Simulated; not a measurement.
**What biaxial strain +2.65 %, plane normal [001], relaxed out of plane does to BeSe**

Base system: BeSe in the zinc blende structure (space group F-43m, No. 216; a = 5.1288 Å). Axes: x, y, z lie along the cube axes.

Modification: tensile biaxial strain of 2.65 % in the plane normal to [001], as in epitaxy on a mismatched substrate; the out-of-plane cell vector and the atoms relax.

Calculations: PBEsol, PAW, 420 eV (scalar-relativistic without spin-orbit coupling), earlier PAW set. Settings: 11×11×11 k-points, 0.05 eV Fermi–Dirac smearing.

The volume per atom rises by 0.51 Å³ to 17.37 Å³ and the space group becomes I-4m2 (No. 119) (base: F-43m (No. 216)). The shortest interatomic distance grows by 2.3 pm (222.1 pm → 224.4 pm) and the energy goes up by 9.8 meV/atom. The pressure (mean of the normal stresses, compression positive) goes from zero to -2.26 GPa and the band gap drops by 0.294 eV, from 2.47 eV to 2.17 eV. The gap character comes out as indirect, Γ → M and the smallest direct gap drops by 0.384 eV, from 4.29 eV to 3.90 eV. The electron mass becomes 0.80 mₑ along k, 0.28 mₑ across (at M, the cubic X point along the plane normal) (base: 0.84 mₑ along k, 0.26 mₑ across (at X)) and the hole mass amounts to 0.23 mₑ out of plane, 0.45 mₑ in plane (at Γ). The valence-band top at Γ (three highest levels, from the VBM) goes from 0.00, 0.00, 0.00 eV to 0.00, -0.24, -0.24 eV and the out-of-plane strain comes out as -2.23 %. The ratio −ε⊥/ε∥ comes out as 0.84.

Final structure (turned so that z lies along the plane normal):

```
BeSe
1.0
    3.72270     0.00000     0.00000
    0.00000     3.72270     0.00000
    1.86135    -1.86135     2.50720
Se Be
1 1
Direct
  0.25000   0.25000   0.50000
  0.00000   0.00000   0.00000
```

Effective masses come from finite differences of ±0.01 Å⁻¹. Along k means along the line from Γ to the band edge. Stability against distortions was not tested. k-point labels follow each cell's own Brillouin zone.
